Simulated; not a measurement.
Native point defects in Al3Sc (Pm-3m), Sc-rich limit (Δμ(Al) = -0.36 eV, Δμ(Sc) = -0.72 eV), neutral cells.

These are PBE, PAW (plane waves to 420 eV) values and carry that method's errors. Details: 32-site cell; 5×5×5 Γ-centred k-points; energies good to tenths of an eV; the relaxation kept the symmetry of the starting site.

| defect | charge | E_f (eV) |
|---|---|---|
| Sc vacancy | 0 | 1.65 |
| Al on the Sc site | 0 | 2.18 |
| Sc on the Al site | 0 | 1.00 |
| Al interstitial | 0 | 3.02 |

In order: Sc on the Al site: 1.00 eV; Sc vacancy: 1.65 eV; Al on the Sc site: 2.18 eV; Al interstitial: 3.02 eV. Not listed: Al vacancy, Sc interstitial. The cheapest of those listed is Sc on the Al site.
